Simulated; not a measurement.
**Li2S: biaxial strain −3.00 %, plane normal [001], relaxed out of plane**

Take Li2S in the anti-fluorite structure (space group Fm-3m, No. 225; a = 5.6549 Å) as the base. Axes: x, y, z lie along the cube axes.

The change: compressive biaxial strain of 3.00 % in the plane normal to [001], as in epitaxy on a mismatched substrate; the out-of-plane cell vector and the atoms relax.

Calculations: unnamed code, PBEsol, PAW, cutoff 420 eV, no spin-orbit coupling. k-mesh 10×10×10 (Γ-centred); smearing 0.05 eV (Fermi–Dirac).

| quantity | base | changed | shift |
|---|---|---|---|
| volume per atom | 15.07 Å³ | 14.39 Å³ | -0.68 Å³ |
| shortest interatomic distance | 2.449 Å | 2.412 Å | -0.0362 Å |
| energy relative to the base (free energy F) | 0 meV/atom | +8.6 meV/atom | +8.6 meV/atom |
| pressure (mean of the normal stresses, compression positive) | 0.00 GPa | 2.10 GPa | +2.10 GPa |
| band gap | 3.20 eV | 3.04 eV | -0.16 eV |
| gap character | – | indirect, Γ → X | – |
| smallest direct gap | 4.21 eV | 4.39 eV | +0.18 eV |
| electron mass | 0.62 mₑ along k, 0.33 mₑ across (at X) | 0.59 mₑ along k, 0.33 mₑ across (at X) | – |
| valence-band top at Γ (three highest levels, from the VBM) | 0.00, 0.00, 0.00 eV | 0.00, 0.00, -0.17 eV | – |
| valley order (the lowest conduction-band minima on the path, energy above the VBM, named in the base's zone) | X along ⟨100⟩ 3.20 eV; Γ 4.21 eV | X along [100] 3.04 eV; X along [001] 3.25 eV; Γ 4.39 eV | – |
| out-of-plane strain | – | +1.50 % | – |
| ratio −ε⊥/ε∥ | – | 0.50 | – |
| mean in-plane stress (compression positive) | – | +3.2 GPa | – |

Effective masses come from finite differences of ±0.01 Å⁻¹. Along k means along the line from Γ to the band edge. Whether these cells are dynamically stable was not tested. Labels are those of the standard path for the cell's own space group.
